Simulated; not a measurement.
Data:

```yaml
crystal:
  lattice:
    - [3.82495, 0.00000, 0.00000]
    - [-1.91247, 3.31250, 0.00000]
    - [0.00000, 0.00000, 6.32372]
  atoms:
    - { symbol: Si, position: [0.33333, 0.66667, 0.00049] }
    - { symbol: Si, position: [0.66667, 0.33333, 0.50049] }
    - { symbol: Si, position: [0.33333, 0.66667, 0.37451] }
    - { symbol: Si, position: [0.66667, 0.33333, 0.87451] }
```

All values below come from HSE06, rigid bands (plane waves, PAW, scalar-relativistic). How the cell was made: cell and atoms relaxed with PBEsol.

Question: What conductivity effective mass do dilute electrons have at 300 K?

Answer: 0.197 (x), 0.197 (y), 1.08 (z) mₑ.

Question: Predict the hole conductivity mass (n e² τ/σ) at 300 K, by direction if it differs.

Answer: 0.35 (x), 0.35 (y), 0.57 (z) mₑ.

Question: And the band gap?

Answer: 0.96 eV at this level.

Rigid bands, one relaxation time for all states, no polarons. Spin-orbit coupling is left out; where it splits the top of the valence band it changes the hole mass and lowers the gap, in silicon only slightly. Geometry: cell and atoms relaxed with PBEsol.

Si (P6_3/mmc) is not the form stable at room temperature and pressure; it is a metastable, high-pressure, high- or low-temperature or hypothetical form.
